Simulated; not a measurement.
Given:

```xyz
6
Lattice="4.2361 0.0000 0.0000 0.0000 4.2361 0.0000 0.0000 0.0000 2.6905" Properties=species:S:1:pos:R:3 pbc="T T T"
Si     0.0000     0.0000     0.0000
Si     2.1181     2.1181     1.3452
O      1.3004     1.3004     0.0000
O      0.8177     3.4185     1.3452
O      2.9357     2.9357     0.0000
O      3.4185     0.8177     1.3452
```

Level of theory: PBE, rigid bands (plane waves, PAW, scalar-relativistic). Condition of this run: functional PBE, cell relaxed with it. Cell: cell and atoms relaxed with PBE.

### Question
Predict the electron conductivity mass (n e² τ/σ) at 300 K, by direction if it differs.

### Answer
0.47 (x), 0.47 (y), 0.37 (z) mₑ.

### Question
What conductivity effective mass do dilute holes have at 300 K?

### Answer
1.15 (x), 1.15 (y), 2.0 (z) mₑ.

### Question
And the band gap?

### Answer
5.04 eV at this level; semilocal functionals usually fall short of the measured gap.

Rigid bands, one relaxation time for all states, no polarons. Spin-orbit coupling is left out; where it splits the top of the valence band it changes the hole mass and lowers the gap by about a third of the splitting.

SiO2 (P4_2/mnm) is not the form stable at room temperature and pressure; it is a metastable, high-pressure, high- or low-temperature or hypothetical form.
